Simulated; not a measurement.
# A computed series for MgTe: pressure series

Consider MgTe in the wurtzite structure (space group P6_3mc, No. 186; a = 4.5609 Å, c = 7.4128 Å).

Cell and atoms are relaxed at each pressure.

The values are results of plane-wave PAW DFT at the PBEsol level (unnamed code 420 eV), scalar-relativistic without spin-orbit coupling, earlier PAW set, not measurements.

Candidates:
(a) pressure 60 GPa
(b) pressure 18 GPa
(c) pressure 45 GPa

Before the change:

```
Property    Value
--------  -------
Band gap  2.39 eV
```

Q: Order them by band gap, highest first.

A: (b) pressure 18 GPa (0.72 eV), (c) pressure 45 GPa (0.37 eV), (a) pressure 60 GPa (0.14 eV)

At all three pressures, the axis ratios lie over 15 % from the base's, so the cell there is far from its starting form. Spin-orbit coupling, missing from the scalar runs, can matter with Te. Load acts through the strain it causes; cell and atoms are relaxed under it. Stability against distortions was not tested. Tetrahedral semiconductors of this kind turn to denser phases somewhere between about 1 and 50 GPa; those were not computed, so compressed cells here can lie past the real transition. Along this pressure series the structure jumps between pressure 9 GPa and pressure 18 GPa; cells beyond that are another form of it. The zero or small gap of MgTe under pressure 60 GPa can change with the level of theory.
